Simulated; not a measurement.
The parent structure is MgSe in the rock salt structure (space group Fm-3m, No. 225; a = 5.391 Å). Axes: x, y, z lie along the cube axes.

Method: LDA, spin-orbit coupling left out.

For the base:

The smallest direct gap is 2.60 eV and the valley order is X along ⟨100⟩ 1.72 eV; Γ 2.60 eV.

The change: compressive biaxial strain of 1.25 % in the plane normal to [111], as in epitaxy on a mismatched substrate; the out-of-plane cell vector and the atoms relax.

Problem. What happens to the smallest direct gap, valley order, ratio −ε⊥/ε∥ and energy relative to the base?

Solution. The smallest direct gap rises by 0.05 eV (2.60 eV → 2.65 eV); the valley order (the lowest conduction-band minima on the path, energy above the VBM, named in the base's zone) changes from X along ⟨100⟩ 1.72 eV; Γ 2.60 eV to X along [010] 1.67 eV; Γ 2.65 eV; the ratio −ε⊥/ε∥ amounts to 0.60; the energy rises by 2.9 meV/atom.

Whether these cells are dynamically stable was not tested.
